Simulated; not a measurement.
Consider the surface energy of the Mg(0001) slab, the mean of its two faces. Reaction: 3 Mg (hcp) → cell A.

Cell A: a slab of Mg (hcp, P6₃/mmc) cut along (0001), 3 atoms, hexagonal cell of 3.19 Å (8.8 Å²), symmetry P-6m2 within 0.02 Å, 5.3 Å thick under 16 Å of vacuum, in-plane vectors held at the crystal's; planes from bottom to top: Mg × 3; all atoms within 0.5 Å of the crystal's sites, in a cell too small to show a reconstruction; spin state with PBE: run without spin, k-point mesh 16×16×1.
```yaml
crystal:
  lattice:
    - [3.19498, 0.00000, 0.00000]
    - [-1.59749, 2.76694, 0.00000]
    - [0.00000, 0.00000, 21.20519]
  atoms:
    - { symbol: Mg, position: [0.33333, 0.66667, 0.37480] }
    - { symbol: Mg, position: [0.66667, 0.33333, 0.50000] }
    - { symbol: Mg, position: [0.33333, 0.66667, 0.62520] }
```

Reference: Mg (hcp, P6₃/mmc), 2 atoms in the cell, the relaxed perfect crystal repeated, atoms not moved again, k-point mesh 16×16×9 on the run's own vectors.

Computed with an electronic-structure code (plane waves, PAW), its PAW set soft_1, cutoff 420 eV. The structures are at rest with PBE, within the held lattices; other levels are single points on them. Neutral cells; Fermi-Dirac smearing of at most 0.10 eV in the solids, energies taken to zero width. The lattices are those relaxed with PBE, so at other levels the solids can be strained, which adds to the spread. A dispersion term (D3(BJ), or D4 for r2SCAN) was computed beside these levels and is taken off wherever the name lacks it. No zero-point or thermal terms. Values are for these cell sizes.

Question: What is the computed value (PBE)?

Answer: 0.54 J/m², for 3 Mg (hcp) → cell A.

Question: What do the other levels give, and how wide is the spread?

Answer: 
```tsv
Functional	value (J/m²)	less PBE
PBE+D3(BJ)	0.77	0.23
```

The levels shown span 0.23 J/m², from PBE (0.54) to PBE+D3(BJ) (0.77).

The program is a first-principles code.
